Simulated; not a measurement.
The parent structure is LuAgTe2 (space group R-3m, No. 166; a = 4.321 Å, c = 21.073 Å (hexagonal axes); a hypothetical phase, not in the database extracts checked).

Level of theory: r2SCAN, scalar-relativistic without spin-orbit coupling.

For the base:

```
Item                Value
---------------  --------
Volume per atom  28.39 Å³
c/a ratio           4.877
```

It is then changed as follows: every Te is replaced by Ga, then cell and atoms are relaxed.

What happens to the volume per atom?

The volume per atom decreases by 8.94 Å³ (28.39 Å³ → 19.45 Å³).

How does this affect the c/a ratio?

The c/a ratio falls by 1.529 to 3.348.

Whether these cells are dynamically stable was not tested. As relaxed here, LuGa2Ag is a hypothetical phase, not in the database extracts checked. LuGa2Ag changed shape or symmetry markedly on relaxing and may have left the parent's structure type.
